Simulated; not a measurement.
A calculation on fluorite LaH2 returned lattice constant a 5.557 Å, bulk modulus 69.8 GPa.

**Question.** Which level of theory produced these numbers?
A. PBE
B. r²SCAN
C. PBEsol
D. LDA

**Answer.** D, LDA

The others give: PBEsol 5.595 Å, 66.7 GPa; r²SCAN 5.667 Å, 64.2 GPa; PBE 5.661 Å, 62.2 GPa.

Unless a cell is named, each level is at its own relaxed cell (LDA 14.30, PBE 15.12, PBEsol 14.60, r²SCAN 15.16 Å³/atom).

Caveats: the bulk modulus is −V dP/dV from two relaxed cells at ±2 % in volume (PBEsol, r²SCAN, PBE, LDA); the relaxation could not lower the start's symmetry, so the cell can be a saddle point above a distorted one (PBEsol, r²SCAN, PBE, LDA). The program's density-functional and Hartree–Fock values are scalar-relativistic unless marked +SOC, with PAW data made under PBE.
